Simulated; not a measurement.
Input for O2Si (orthorhombic start, centrosymmetric Pbcn, 24-atom cell):

Input:
```yaml
crystal:
  lattice:
    - [-0.000000103, 4.115952672, 4.522404736]
    - [0.000000109, -4.115952842, 4.522404941]
    - [5.065597175, -4.115952831, 0.000000113]
  atoms:
    - { symbol: Si, position: [0.2768969, 0.927419649, 0.099536323] }
    - { symbol: Si, position: [0.776896858, 0.427419668, 0.099536393] }
    - { symbol: Si, position: [0.177419612, 0.526896887, 0.900463652] }
    - { symbol: Si, position: [0.677419558, 0.026896921, 0.900463582] }
    - { symbol: Si, position: [0.677360542, 0.026955951, 0.400463647] }
    - { symbol: Si, position: [0.177360519, 0.526955929, 0.400463669] }
    - { symbol: Si, position: [0.776956018, 0.42736051, 0.599536431] }
    - { symbol: Si, position: [0.276955992, 0.927360487, 0.599536487] }
    - { symbol: O, position: [0.380120388, 0.993466805, 0.368003972] }
    - { symbol: O, position: [0.880120363, 0.49346675, 0.368003988] }
    - { symbol: O, position: [0.243466725, 0.630120417, 0.631995963] }
    - { symbol: O, position: [0.743466767, 0.130120419, 0.631996001] }
    - { symbol: O, position: [0.512116482, 0.361470716, 0.131996022] }
    - { symbol: O, position: [0.012116522, 0.861470783, 0.131996028] }
    - { symbol: O, position: [0.111470748, 0.262116401, 0.868003977] }
    - { symbol: O, position: [0.611470821, 0.762116538, 0.86800394] }
    - { symbol: O, position: [0.842871185, 0.692225118, 0.631917885] }
    - { symbol: O, position: [0.342871114, 0.192225145, 0.631917837] }
    - { symbol: O, position: [0.942225061, 0.09287122, 0.368082062] }
    - { symbol: O, position: [0.442225137, 0.592871205, 0.368082147] }
    - { symbol: O, position: [0.210953219, 0.824142981, 0.868082124] }
    - { symbol: O, position: [0.710953248, 0.324143048, 0.868082075] }
    - { symbol: O, position: [0.574142998, 0.960953314, 0.131917874] }
    - { symbol: O, position: [0.074142975, 0.460953262, 0.131917877] }
basis:
  ecutwfc: 500
  ecutrho_ratio: 4
  xc_grid: 4
kpoints:
  mp_grid: { grid: [4, 4, 4] }
hamiltonian:
  xc: r2scan
  dispersion: none
  pseudopotentials: { kind: paw }
scf:
  n_extra_bands: 13
  occupations: { method: fermi_dirac, width: 0.01 }
output:
  forces: true
  stress: true
  eigenstates:
    kpoints:
      - [0.0, 0.0, 0.0]
      - [0.0, 0.0, -0.5]
      - [-0.5, -0.5, -0.5]
      - [-0.5, -0.5, 0.0]
    e_range: [-4.0, 6.0]
    localisation: true
relax:
  f_tol: 0.03
  max_steps: 90
  cell: { stress_tol: 0.15 }
```

Level of theory: r2SCAN (plane waves to 500 eV, PAW). Spin–orbit coupling is left out. Its k-point mesh 4×4×4, Fermi–Dirac width 0.01 eV.

**Question.** Write the closing report of this run, without the band table and long remarks, to eight decimals at most.

**Answer.** 
```
SCF converged after 5 iterations
Free energy (F): -14235.957182 eV
Harris-Foulkes:  -14235.957182 eV  (|F-HF|=3.64e-12)
Internal energy: -14235.957182 eV  (E = F + TS)
E sigma→0 (E₀):  -14235.957182 eV
Fermi energy:    13.406054 eV
--- Per-component energies (eV) ---
  E_band       = 218.248662
  E_kinetic    = 3281.013331
  E_local      = -4766.696884  (includes V_loc(G=0)·N_el)
  E_nonlocal   = 926.438236
  E_hartree    = 1709.171354
  E_xc         = -1616.130686
  E_vxc        = -2134.478693  (∫ρ·V_xc dr)
  E_paw        = -6732.145452  (= ΣΔE_a)
  E_vpaw       = -633.677682  (= ΣTr[D̂ρ^β])
  E_aug_tail   = 0.017358  (compensation charges beyond the density's cutoff)
  E_vtau       = 127.289570  (kinetic-family band-sum trace: ∫τ·v_τ [+ j·A + Jᵃ·Aᵃ] dr)
  E_ewald      = -7036.501920
  E_core_change = -1.122519  (= ΣΔE_core)
  E_smearing   = 0.000000  (= −TS)
  E_closure    = 0.000000  (closes the sum)
  Σ components = -14235.957182   (vs F -14235.957182, Δ=0.00e0)
--- Forces (eV/Å), atoms counted from 1 ---
  atom   1  Si     0.00291077    -0.00000941    -0.00000456
  atom   2  Si     0.00291077    -0.00000941    -0.00000456
  atom   3  Si    -0.00291077     0.00000941    -0.00000456
  atom   4  Si    -0.00291077     0.00000941    -0.00000456
  atom   5  Si    -0.00291077    -0.00000941    -0.00000456
  atom   6  Si    -0.00291077    -0.00000941    -0.00000456
  atom   7  Si     0.00291077     0.00000941    -0.00000456
  atom   8  Si     0.00291077     0.00000941    -0.00000456
  atom   9  O      0.00522548    -0.00290775    -0.00207571
  atom  10  O      0.00522548    -0.00290775    -0.00207571
  atom  11  O     -0.00522548     0.00290775    -0.00207571
  atom  12  O     -0.00522548     0.00290775    -0.00207571
  atom  13  O     -0.00522548    -0.00290775    -0.00207571
  atom  14  O     -0.00522548    -0.00290775    -0.00207571
  atom  15  O      0.00522548     0.00290775    -0.00207571
  atom  16  O      0.00522548     0.00290775    -0.00207571
  atom  17  O     -0.00523994    -0.00292086     0.00207185
  atom  18  O     -0.00523994    -0.00292086     0.00207185
  atom  19  O      0.00523994     0.00292086     0.00207185
  atom  20  O      0.00523994     0.00292086     0.00207185
  atom  21  O      0.00523994    -0.00292086     0.00207185
  atom  22  O      0.00523994    -0.00292086     0.00207185
  atom  23  O     -0.00523994     0.00292086     0.00207185
  atom  24  O     -0.00523994     0.00292086     0.00207185
  max |Σ_I F_I| component: 6.74e-5 eV/Å
--- Stress (GPa, compression-positive) ---
        0.119204       0.000000       0.000000
        0.000000      -0.000110       0.000000
        0.000000       0.000000       0.038097
  P = ⅓ Tr σ = 0.0524 GPa (0.524 kbar)
--- Relaxed structure (4 steps of the walk, 4 accepted, 1 SCFs on fresh bases) ---
  F+E_penalty+E_count = -14235.95718171 eV   max|allowed force component| = 5.240e-3 eV/Å   (the final SCF, on the basis selected at the relaxed cell)
  cell:  # Å, volume = 183.6109 Å³
    - [-2.58515177e-8, 4.07215668, 4.48291787]
    - [1.95331034e-8, -4.07215666, 4.48291790]
    - [5.02901679, -4.07215664, 1.59800019e-8]
  atoms:
    - { symbol: Si, position: [0.27619589, 0.92813745, 0.09805841] }
    - { symbol: Si, position: [0.77619589, 0.42813745, 0.09805841] }
    - { symbol: Si, position: [0.17813745, 0.52619589, 0.90194159] }
    - { symbol: Si, position: [0.67813745, 0.02619589, 0.90194159] }
    - { symbol: Si, position: [0.67813748, 0.02619586, 0.40194159] }
    - { symbol: Si, position: [0.17813748, 0.52619586, 0.40194159] }
    - { symbol: Si, position: [0.77619586, 0.42813748, 0.59805841] }
    - { symbol: Si, position: [0.27619586, 0.92813748, 0.59805841] }
    - { symbol: O, position: [0.38034433, 0.99361839, 0.36787677] }
    - { symbol: O, position: [0.88034433, 0.49361839, 0.36787677] }
    - { symbol: O, position: [0.24361839, 0.63034433, 0.63212323] }
    - { symbol: O, position: [0.74361839, 0.13034433, 0.63212323] }
    - { symbol: O, position: [0.51246756, 0.36149516, 0.13212323] }
    - { symbol: O, position: [0.01246756, 0.86149516, 0.13212323] }
    - { symbol: O, position: [0.11149516, 0.26246756, 0.86787677] }
    - { symbol: O, position: [0.61149516, 0.76246756, 0.86787677] }
    - { symbol: O, position: [0.84283838, 0.69186554, 0.63212355] }
    - { symbol: O, position: [0.34283838, 0.19186554, 0.63212355] }
    - { symbol: O, position: [0.94186554, 0.09283838, 0.36787645] }
    - { symbol: O, position: [0.44186554, 0.59283838, 0.36787645] }
    - { symbol: O, position: [0.21071484, 0.82398909, 0.86787645] }
    - { symbol: O, position: [0.71071484, 0.32398909, 0.86787645] }
    - { symbol: O, position: [0.57398909, 0.96071484, 0.13212355] }
    - { symbol: O, position: [0.07398909, 0.46071484, 0.13212355] }
```

Cost: around 5 core-minutes (rough).
